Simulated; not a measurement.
Some atoms of an NVE trajectory of W (bcc), cell W54, begun in the crystal structure, held near 2 GPa [in the run: it stayed crystalline; mean temperature 305 K (target 300 K); density 18.93 g/cm³, volume +2 % from the start crystal's]; time step 4.0 fs, velocity Verlet. All values below come from PBE (plane waves, PAW). On the run's last frame a denser k-mesh moved the forces by 0.087 eV/Å rms, the static pressure by -0.23 GPa and the free energy by 4 meV/atom, which is about how far such values are converged.

```csv
atom,mass (u),x y z (Å),v (Å/fs),F (eV/Å)
W30,183.840,4.81682 4.90718 7.96558,-0.001068 0.000415 0.000817,-0.8631 -0.0495 -0.2293
W39,183.840,6.43032 0.14854 3.13560,-0.000662 0.001779 0.000499,-0.0669 -0.7333 0.7337
W41,183.840,6.44234 0.12620 6.34451,0.000557 0.001348 -0.001238,-0.5653 -0.4947 0.2329
W44,183.840,8.06488 4.90615 1.57507,-0.001343 0.000012 -0.000129,-1.2124 -0.3564 0.1334
```

**Question.** Give their positions one step later.

**Answer.** x' = x + vΔt + FΔt²/(2m), with 1 eV/(Å·u) = 0.0096485 Å/fs².
```tsv
atom	x' y' z' (Å)
W30	4.81219 4.90882 7.96875
W39	6.42764 0.15535 3.13791
W41	6.44433 0.13139 6.33966
W44	8.05900 4.90605 1.57461
```
